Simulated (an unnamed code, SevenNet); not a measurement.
# How the enthalpy of formation of Al2Cu (I4/mcm, No. 140) moves with the method

No measured value is used here.

```tsv
level (code)	value (eV/atom)
SevenNet-0	-0.172
SevenNet-l3i5	-0.179
LDA (unnamed code)	-0.189
PBE (unnamed code)	-0.163
PBEsol (unnamed code)	-0.175
PBE-D3(BJ) (unnamed code)	-0.143
PBE-D4 (unnamed code)	-0.145
rVV10 (unnamed code)	-0.137
r²SCAN (unnamed code)	-0.160
HSE06 (unnamed code)	-0.150
PBE0 (unnamed code)	-0.160
```

HSE06: exact exchange on metals is sensitive to the k mesh and can open a false gap. PBE0: the run has no spin polarisation, which suits Al2Cu, Al and Cu, as none of them is magnetic. Each level is taken at its own relaxed cell. Cutoffs and k meshes differ between the levels. The unnamed code's density-functional and Hartree–Fock values are scalar-relativistic unless marked +SOC, with PAW data made under PBE.

Machine-learned potentials (SevenNet-0, SevenNet-l3i5) are trained on DFT data: a solid inside that data is no test of them.

The unnamed code is an electronic-structure program.
